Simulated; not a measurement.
Reference: ZnS (P6_3mc), PBE with spin-orbit coupling, rigid bands (plane waves, PAW); axes and stresses refer to this cell.

```
ZnS
1.0
    3.78213     0.00000     0.00000
   -1.89107     3.27542     0.00000
    0.00000     0.00000     6.20780
Zn S
2 2
Direct
  0.33333   0.66667   0.00042
  0.66667   0.33333   0.50042
  0.33333   0.66667   0.37458
  0.66667   0.33333   0.87458
```

- hole conductivity mass = 1.17 mₑ
- hole mass along z = 1.54 mₑ
- Seebeck coefficient, p-type 1e19 cm⁻³ = 361 μV/K

Problem. Change: biaxial stress in the c plane of -1 GPa (compression positive). What happens to hole conductivity mass, hole mass along z, Seebeck coefficient, p-type 1e19 cm⁻³?

Solution. hole conductivity mass grows to 1.22 mₑ; hole mass along z drops to 1.39 mₑ; Seebeck coefficient, p-type 1e19 cm⁻³ increases to 373 μV/K.

Problem. Change: biaxial stress in the c plane of 1 GPa (compression positive). What happens to hole conductivity mass, hole mass along z, Seebeck coefficient, p-type 1e19 cm⁻³?

Solution. hole conductivity mass shrinks to 1.13 mₑ; hole mass along z moves little, to 1.57 mₑ; Seebeck coefficient, p-type 1e19 cm⁻³ moves little, to 355 μV/K.

Problem. Change: hydrostatic pressure of 1 GPa (compression positive). What happens to hole conductivity mass, hole mass along z, Seebeck coefficient, p-type 1e19 cm⁻³?

Solution. hole conductivity mass moves little, to 1.15 mₑ; hole mass along z moves little, to 1.52 mₑ; Seebeck coefficient, p-type 1e19 cm⁻³ moves little, to 359 μV/K.

Problem. Change: hydrostatic pressure of 2 GPa (compression positive). What happens to hole conductivity mass, hole mass along z, Seebeck coefficient, p-type 1e19 cm⁻³?

Solution. hole conductivity mass shrinks to 1.13 mₑ; hole mass along z moves little, to 1.51 mₑ; Seebeck coefficient, p-type 1e19 cm⁻³ moves little, to 357 μV/K.

Problem. Change: uniaxial stress along c of -4 GPa (compression positive). What happens to hole conductivity mass, hole mass along z, Seebeck coefficient, p-type 1e19 cm⁻³?

Solution. hole conductivity mass falls to 1.12 mₑ; hole mass along z rises to 1.69 mₑ; Seebeck coefficient, p-type 1e19 cm⁻³ moves little, to 355 μV/K.

Problem. Change: uniaxial stress along c of 2 GPa (compression positive). What happens to hole conductivity mass, hole mass along z, Seebeck coefficient, p-type 1e19 cm⁻³?

Solution. hole conductivity mass moves little, to 1.16 mₑ; hole mass along z decreases to 1.03 mₑ; Seebeck coefficient, p-type 1e19 cm⁻³ increases to 372 μV/K.

Masses are for dilute carriers at 300 K, harmonic means over directions unless an axis is named. Seebeck coefficients are for the stated density at 300 K, with one relaxation time for all states and whether or not that doping can be reached. Cells and atoms were relaxed with PBEsol, and stresses and pressures are the targets of that relaxation.  The structure type is held under load, also where the real crystal would transform.

ZnS (P6_3mc) is not the form stable at room temperature and pressure; it is a metastable, high-pressure, high- or low-temperature or hypothetical form.
